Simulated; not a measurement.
Cost and result by functional for the adsorption energy of H on the unreconstructed (0001) surface of Ti2AlC (top plane Al), one in a 2x2 cell, started at the site 'hollow Al-Al-Al over C at depth 3.4 Å', in the program (plane waves, PAW). Energies are per H atom against half an H2 molecule, positive where adsorption costs energy. Single points on the PBE structure, on one kind of machine; costs are rough ratios of the slab run's core time (references not counted) to the cheapest single point. r2SCAN's cost holds its higher cutoff (500 against 420 eV). The yardstick is r2SCAN, the highest level run here, not a measurement. No spin polarisation.

```json
[
 {"functional": "RPBE", "relative cost": "1", "adsorption energy (eV)": "0.41", "less r2SCAN (eV)": "0.09"},
 {"functional": "r2SCAN", "relative cost": "2", "adsorption energy (eV)": "0.32", "less r2SCAN (eV)": "0.00"},
 {"functional": "PBE (the relaxed run's value)", "relative cost": "–", "adsorption energy (eV)": "0.31", "less r2SCAN (eV)": "-0.02"}
]
```

RPBE, the only other single point, lies 0.09 eV above r2SCAN; PBE's value differs from r2SCAN's by -0.02 eV. Closeness to the yardstick is no proof of accuracy.

The program is a quantum-chemistry and plane-wave code.
